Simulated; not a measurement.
Start from ZnSe in the zinc blende structure (space group F-43m, No. 216).

```xyz
2
Lattice="0.0000 2.8665 2.8665 2.8665 0.0000 2.8665 2.8665 2.8665 0.0000" Properties=species:S:1:pos:R:3 pbc="T T T"
Zn     0.0000     0.0000     0.0000
Se     1.4332     1.4332     1.4332
```

Cartesian axes are those of the cell as printed.

Calculations: PBE (PAW, scalar-relativistic without spin-orbit coupling).

Base values:

| Item | Value |
|---|---|
| Volume per atom | 23.55 Å³ |
| Pressure | 0.00 GPa |

Now apply this change: compressive biaxial strain of 3.00 % in the plane normal to [001], as in epitaxy on a mismatched substrate; the out-of-plane cell vector and the atoms relax.

### Question
What does the calculation give for the volume per atom, pressure and energy relative to the base after the change?

### Answer
The volume per atom falls by 0.65 Å³, from 23.55 Å³ to 22.90 Å³; the pressure (mean of the normal stresses, compression positive) goes from zero to 1.62 GPa; the energy grows by 10 meV/atom.

No phonon test of stability was made.
